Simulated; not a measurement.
**Unnamed-code run on LuNiGe₂ (Cmcm, 8 atoms in the cell): self-consistent single point**

Computed with LDA (PW92), PAW files made with PBE (plane waves; the unnamed code).

The input file:

Unnamed-code input:
```yaml
# LuNiGe2
crystal:
  lattice:
    - [1.960180, -8.359605, 0.000000]
    - [1.960180, 8.359605, 0.000000]
    - [0.000000, 0.000000, 4.026430]
  atoms:
    - { symbol: Lu, position: [0.892040, 0.107960, 0.250000] }
    - { symbol: Lu, position: [0.107960, 0.892040, 0.750000] }
    - { symbol: Ni, position: [0.675160, 0.324840, 0.250000] }
    - { symbol: Ni, position: [0.324840, 0.675160, 0.750000] }
    - { symbol: Ge, position: [0.541400, 0.458600, 0.250000] }
    - { symbol: Ge, position: [0.458600, 0.541400, 0.750000] }
    - { symbol: Ge, position: [0.251850, 0.748150, 0.250000] }
    - { symbol: Ge, position: [0.748150, 0.251850, 0.750000] }
kpoints:
  mp_grid: { grid: [7, 7, 7] }
hamiltonian:
  xc: lda
  pseudopotentials: { paw: { folder: ./paw }, kind: paw }
scf:
  occupations: { method: cold, width: 0.05 }
output:
  forces: true
  eigenvalues: true
  stress: true
```

Log, with long lists cut:

```
WARN basis.ecutwfc = 420 eV, the default
WARN dft: RAYON_NUM_THREADS=1 ignored (pool sized by the plan → 1); use --threads N
basis.fft_grid_basis auto: the FFT boxes are laid along the combinations [[1, 1, 0], [0, 1, 0], [0, 0, 1]] of the cell's own vectors, 3.920, 8.586 and 4.026 Å …
Pseudopotentials: kind: paw
Pseudopotential: Lu, paw, valence charge 25
Pseudopotential: Ni, paw, valence charge 18
Pseudopotential: Ge, paw, valence charge 14
Crystal: 8 atoms, lattice volume = 131.957 Å³
Basis set: ecut = 420 eV, 2601 PW (Γ), FFT grids on a1+a2, a2, a3
Bands: 86, of which v1, the nominal top of the filled ones, is band 71 counted from 1 (70 counted from 0)
Symmetry: 8 space group operations
Space group: Cmcm (ITA 63), of the structure as read, at distance tolerance 5.1e-5 Å
k-points: 64 of 343
PAW frozen core: Lu, regenerated for the run's functional, and the local potential with it
PAW frozen core: Ni, regenerated for the run's functional, and the local potential with it
PAW frozen core: Ge, regenerated for the run's functional, and the local potential with it
Initial density: superposition of atomic densities (chi_scale 0.1, normalization cell, long waves kept (reshape's long-wave potential 0.25 eV rms))
Initial wavefunctions: pseudopotential atomic-orbital guess
Eigensolver: davidson
Functional: x = slater, c = lda
SCF iter   1: F=—  HF=-57405.332742 eV  |F-HF|=—  |Δ(HF+E_count)|=         —  Δρ=6.46e-2  dr2=1.18e1  ethr=3.10e-3  ⟨swp⟩=5.3  Hψ=23785  notcnv=0  defer=42
all-band conjugate gradients solve this SCF's bands
preconditioner: auto → Kerker (q_TF=auto, 2.762 Å⁻¹)
SCF iter   2: F=—  HF=-57403.422079 eV  |F-HF|=—  |Δ(HF+E_count)|=    1.91e0  S|Δr|=    0.00e0  Δρ=3.34e-2  dr2=4.56e0  ethr=3.10e-3  ⟨swp⟩=3.4  Hψ=10968  notcnv=0  defer=539
SCF iter   3: F=—  HF=-57402.839094 eV  |F-HF|=—  |Δ(HF+E_count)|=   5.83e-1  S|Δr|=    0.00e0  Δρ=2.28e-2  dr2=1.65e0  ethr=3.10e-3  ⟨swp⟩=3.2  Hψ=9816  notcnv=0  defer=560
SCF iter   4: F=—  HF=-57402.167791 eV  |F-HF|=—  |Δ(HF+E_count)|=   6.71e-1  S|Δr|=    0.00e0  Δρ=1.00e-2  dr2=2.78e-1  ethr=1.16e-3  ⟨swp⟩=3.5  Hψ=12542  notcnv=0  defer=552
SCF iter   5: F=—  HF=-57402.162601 eV  |F-HF|=—  |Δ(HF+E_count)|=   5.19e-3  S|Δr|=    0.00e0  Δρ=4.44e-3  dr2=6.75e-2  ethr=1.96e-4  ⟨swp⟩=3.3  Hψ=11365  notcnv=0  defer=543
SCF iter   6: F=—  HF=-57402.144448 eV  |F-HF|=—  |Δ(HF+E_count)|=   1.82e-2  S|Δr|=    0.00e0  Δρ=1.53e-3  dr2=1.43e-2  ethr=4.76e-5  ⟨swp⟩=3.1  Hψ=10046  notcnv=0  defer=543
SCF iter   7: F=—  HF=-57402.143344 eV  |F-HF|=—  |Δ(HF+E_count)|=   1.10e-3  S|Δr|=    0.00e0  Δρ=1.02e-3  dr2=3.44e-3  ethr=1.00e-5  ⟨swp⟩=2.9  Hψ=10309  notcnv=0  defer=543
   [... 2 lines left out ...]
SCF iter  10: F=—  HF=-57402.143047 eV  |F-HF|=—  |Δ(HF+E_count)|=   2.52e-5  S|Δr|=    0.00e0  Δρ=1.90e-4  dr2=6.70e-5  ethr=5.73e-8  ⟨swp⟩=2.9  Hψ=11252  notcnv=0  defer=542
SCF iter  11: F=—  HF=-57402.143043 eV  |F-HF|=—  |Δ(HF+E_count)|=   4.10e-6  S|Δr|=    0.00e0  Δρ=4.70e-5  dr2=7.04e-6  ethr=4.72e-8  ⟨swp⟩=2.0  Hψ=7359  notcnv=0  defer=542
SCF iter  12: F=—  HF=-57402.143043 eV  |F-HF|=—  |Δ(HF+E_count)|=   3.33e-7  S|Δr|=    0.00e0  Δρ=2.75e-5  dr2=9.93e-7  ethr=4.96e-9  ⟨swp⟩=2.5  Hψ=9553  notcnv=0  defer=542
SCF iter  13: F=—  HF=-57402.143042 eV  |F-HF|=—  |Δ(HF+E_count)|=   5.28e-7  S|Δr|=    0.00e0  Δρ=1.45e-5  dr2=3.35e-7  ethr=6.99e-10  ⟨swp⟩=3.0  Hψ=12442  notcnv=0  defer=542
SCF iter  14: F=—  HF=-57402.143042 eV  |F-HF|=—  |Δ(HF+E_count)|=   2.52e-7  S|Δr|=    0.00e0  Δρ=9.79e-6  dr2=1.30e-7  ethr=2.36e-10  ⟨swp⟩=3.0  Hψ=10432  notcnv=0  defer=542
SCF iter  15: F=-57402.143042 eV  HF=-57402.143042 eV  |F-HF|=1.82e-8  |Δ(HF+E_count)|=   5.29e-8  S|Δr|=    0.00e0  Δρ=3.46e-6  dr2=2.76e-8  ethr=7.04e-11  ⟨swp⟩=15.4  Hψ=39748  notcnv=0
SCF 1 converged in 15 iterations: F = -57402.143042 eV  dr2 = 2.76e-8
SCF converged after 15 iterations
Stability not checked (fill_not_monotonic)
Free energy (F): -57402.143042 eV
Harris-Foulkes:  -57402.143042 eV  (|F-HF|=1.82e-8)
Internal energy: -57402.143257 eV  (E = F + TS)
E sigma→0 (E₀):  -57402.143114 eV
Entropy (-TS):   0.000215 eV (0.027 meV/atom)
Fermi energy:    15.501630 eV
--- Per-component energies (eV) ---
  E_band       = -827.474926
  E_kinetic    = 1909.809472
  E_local      = -27139.798663  (includes V_loc(G=0)·N_el)
  E_nonlocal   = 2042.295783
  E_hartree    = 12638.308037
  E_xc         = -931.524429
  E_vxc        = -1070.484578  (∫ρ·V_xc dr)
  E_paw        = -25286.149877  (= ΣΔE_a)
  E_vpaw       = -1845.917652  (= ΣTr[D̂ρ^β])
  E_aug_tail   = 0.001631  (compensation charges beyond the density's cutoff)
  E_ewald      = -20648.223298
  E_core_change = 13.138088  (= ΣΔE_core)
  E_smearing   = 0.000215  (= −TS)
  E_closure    = -0.000000  (closes the sum)
  Σ components = -57402.143042   (vs F -57402.143042, Δ=0.00e0)
--- Forces (eV/Å), atoms counted from 1 ---
  atom   1  Lu    -0.00000000    -0.01667904    -0.00000000
  atom   2  Lu     0.00000000     0.01667904     0.00000000
  atom   3  Ni    -0.00000000    -0.04314156     0.00000000
  atom   4  Ni     0.00000000     0.04314156     0.00000000
  atom   5  Ge    -0.00000000     0.00247495     0.00000000
  atom   6  Ge     0.00000000    -0.00247495    -0.00000000
  atom   7  Ge    -0.00000000    -0.00955056    -0.00000000
  atom   8  Ge     0.00000000     0.00955056     0.00000000
  max |Σ_I F_I| component: 5.15e-18 eV/Å
--- Stress (GPa, compression-positive) ---
       -2.368722       0.000000       0.000000
        0.000000      -2.667947       0.000000
        0.000000       0.000000      -2.723504
  P = ⅓ Tr σ = -2.5867 GPa (-25.867 kbar)
  The stress holds the Pulay correction. Without it, at fixed plane waves, as pw.x and ABINIT print it: P = -2.6624 GPa
--- Band table (eV; the first three rows and the last of 64) ---
  k-point 0: bands = ["-87.2316", "-87.2314", "-48.1169", "-48.1163", "-48.0707", "-48.0704", "-48.0440", "-48.0437", "-40.9089", "-40.9081", "-11.6799", "-11.6407", "-11.5412", "-11.5391", "-11.5164", "-11.5108", "-9.3768", "-9.3352", "-9.2806", [...]
  k-point 1: bands = ["-87.2316", "-87.2314", "-48.1169", "-48.1163", "-48.0708", "-48.0705", "-48.0440", "-48.0437", "-40.9086", "-40.9079", "-11.6765", "-11.6412", "-11.5407", "-11.5388", "-11.5281", "-11.5232", "-9.3651", "-9.3284", "-9.2877", [...]
  k-point 2: bands = ["-87.2315", "-87.2314", "-48.1168", "-48.1164", "-48.0708", "-48.0706", "-48.0439", "-48.0437", "-40.9080", "-40.9076", "-11.6679", "-11.6437", "-11.5540", "-11.5509", "-11.5396", "-11.5384", "-9.3320", "-9.3099", "-9.2910", [...]
  k-point 63: bands = ["-87.2315", "-87.2314", "-48.1166", "-48.1165", "-48.0709", "-48.0708", "-48.0439", "-48.0438", "-40.9075", "-40.9073", "-11.6576", "-11.6506", "-11.5739", "-11.5724", "-11.5385", "-11.5384", "-9.2834", "-9.2834", "-9.2786", [...]
```

The run converged in 15 iterations.

The starting cell comes from a database of computed structures (which also holds hypothetical and non-ambient phases and stackings), without a prior relaxation at this level. Spin-orbit coupling is off. Spin polarisation is off. The unnamed code's pressure includes its estimate of the finite-basis (Pulay) stress.

Cost on one core of a shared machine: roughly 50 s.
